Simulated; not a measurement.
**ZrS2: response to strain**

Consider ZrS₂ in the CdI2 type structure (space group P-3m1, No. 164; a = 3.635 Å, c = 5.720 Å; layered, stacked along the Cartesian z axis). Axes: x lies along a and z along c of the hexagonal cell.

Strains are applied to the cell and any free atomic positions relax.

Level of theory: DFT with PBE-D3(BJ), PAW potentials and a 420 eV plane-wave cutoff, spin-orbit coupling left out.

Notes on the quantities. pressure: mean of the normal stresses, compression positive.

```csv
variant,pressure,largest internal atomic displacement,smallest direct gap,gap character,shortest interatomic distance
base,0.00 GPa,–,1.41 eV,–,2.557 Å
uniaxial strain ε_xx = −2.50 %,1.54 GPa,0.024 Å,1.35 eV,"indirect, Γ → M₂",2.541 Å
uniaxial strain ε_xx = −2.00 %,1.20 GPa,0.019 Å,1.37 eV,"indirect, Γ → M₂",2.544 Å
uniaxial strain ε_xx = −1.50 %,0.89 GPa,0.014 Å,1.38 eV,"indirect, Γ → M₂",2.547 Å
uniaxial strain ε_xx = −0.50 %,0.29 GPa,–,1.40 eV,"indirect, Γ → M₂",2.553 Å
uniaxial strain ε_xx = +1.00 %,-0.54 GPa,–,1.35 eV,"indirect, Γ → L₂",2.555 Å
uniaxial strain ε_xx = +1.50 %,-0.83 GPa,0.014 Å,1.33 eV,"indirect, Γ → L₂",2.556 Å
uniaxial strain ε_xx = +2.00 %,-1.09 GPa,0.019 Å,1.30 eV,"indirect, Γ → L₂",2.555 Å
uniaxial strain ε_xx = +2.50 %,-1.35 GPa,0.023 Å,1.27 eV,"indirect, Γ → L₂",2.555 Å
uniaxial strain ε_xx = +3.00 %,[?],[?],[?],"indirect, Γ → L₂",[?]
```

Task: Some entries are withheld; estimate them.

Result: 
- uniaxial strain ε_xx = +3.00 %, pressure: -1.60 GPa
- uniaxial strain ε_xx = +3.00 %, largest internal atomic displacement: 0.028 Å
- uniaxial strain ε_xx = +3.00 %, smallest direct gap: 1.25 eV
- uniaxial strain ε_xx = +3.00 %, shortest interatomic distance: 2.554 Å

Whether these cells are dynamically stable was not tested. k-point labels follow each cell's own Brillouin zone.
